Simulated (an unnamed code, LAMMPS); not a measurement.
Si well of 12 atomic layers along [001] in random Si0.7Ge0.3, interfaces sharp

Cell 16.67 × 16.67 × 49.47 Å, Si530Ge118, 648 atoms. Prepared with Tersoff's 1989 multicomponent potential (SiCGe.tersoff) (LAMMPS): minimisation. 

That structure was relaxed on with PBE, support functions at accuracy medium on the grid of 370 eV in the unnamed code. Basis: localised support functions (accuracy medium) on a full density matrix. k-points: zone centre alone; occupations: Fermi-Dirac, 0.010 eV; spin polarisation not allowed. No spin-orbit coupling.

Q: What do the first DFT steps change in the classical structure, with the cell held fixed?

A: The energy falls by 0.3 meV an atom over 2 steps; atoms move by 0.009 Å root mean square, 0.02 Å at most. This isn't yet the PBE minimum: forces of up to about 0.03 eV/Å or more remain, so the full shift between the two minima may be larger.
| quantity | classical minimum | after DFT steps |
|---|---|---|
| 4-fold atoms (%) | 100.0 | 100.0 |
| spread of bond angles (°) | 0.9 | 1.0 |
